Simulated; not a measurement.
Band offset of AlAs/GaAs (001) on Ge by the potential line-up, from a (001) superlattice of 8 double layers of AlAs and 6 of GaAs (both in the zinc blende type), in-plane lattice that of Ge; the cell holds Al8As14Ga6. Offsets are the edge of GaAs less that of AlAs.

Methods: PBE (plane waves to 420 eV, PAW); HSE06 (plane waves to 420 eV, PAW). Geometries and values that name no level are of the first. Scalar-relativistic, without spin–orbit coupling; PBE gaps are too small against experiment. Its k-point mesh 8×8×1, Fermi–Dirac width 0.01 eV. HSE06 ran on meshes of its own (5×5×4); its edges and gaps are taken over the mesh and over extra points off it, mostly where PBE has its edges.

```csv
quantity (eV),AlAs,GaAs
valence edge over the bulk's mean potential (HSE06),0.616,1.196
conduction edge over the same (HSE06),2.675,2.136
```

In the superlattice the mean electrostatic potential energy in GaAs lies -0.097 eV against that in AlAs (PBE).

Question: Work out the offsets and the type of alignment.

Answer: Valence: 1.196 − (0.616) + (-0.097) = +0.48 eV. Conduction: 2.136 − (2.675) + (-0.097) = -0.64 eV. The junction is type I (straddling).
